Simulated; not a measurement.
Worked sum: formation energy of AgI (NiAs type, P6₃/mmc) from the elements

We look at the formation energy of AgI (NiAs type, P6₃/mmc) from the elements. Reaction: I (Cmce) + Ag (fcc) → AgI (NiAs type). The sign is products less reactants. The value is per atom of the solid.

AgI (NiAs type, P6₃/mmc), 4 atoms in the cell; this is a structure built by hand that this text hasn't matched to a measured one. Conventional cell: a = b = 4.3993 Å, c = 6.6237 Å, α = β = 90.00°, γ = 120.00°.

Setting: static, neutral cells (PAW) whose structures rest at the PBE+D3(BJ) level. The program runs with its default PAW set. Other levels take these structures. The lattices are those relaxed with PBE+D3(BJ), so at other levels the solids can be strained, which adds to the spread. The PBE runs carried a D3(BJ) dispersion term, which is taken off here; the PBEsol runs had none. Spin-orbit coupling is left out.

Total energies of the cells in eV, at zero smearing width. They compare only within one column; the weights balance every element.

```json
[
 {"cell": "AgI (NiAs type)", "atoms": "4", "weight": "+2", "PBE": "-30207.56954", "PBEsol": "-29909.61142"},
 {"cell": "I (Cmce)", "atoms": "4", "weight": "−1", "PBE": "-30051.49484", "PBEsol": "-29729.14341"},
 {"cell": "Ag (fcc)", "atoms": "1", "weight": "−4", "PBE": "-7590.53832", "PBEsol": "-7522.24758"}
]
```

PBE: 2 × (-30207.56954) − (-30051.49484) − 4 × (-7590.53832) = -1.491 eV; dividing by 8 atoms gives -0.19 eV/atom.

PBEsol: 2 × (-29909.61142) − (-29729.14341) − 4 × (-7522.24758) = -1.089 eV; dividing by 8 atoms gives -0.14 eV/atom.

What follows from the PBE value: A formula unit of AgI has 2 atoms, so it forms with -0.1864 × 2 = -0.373 eV, or -36.0 kJ/mol at 96.485 kJ/mol per eV.
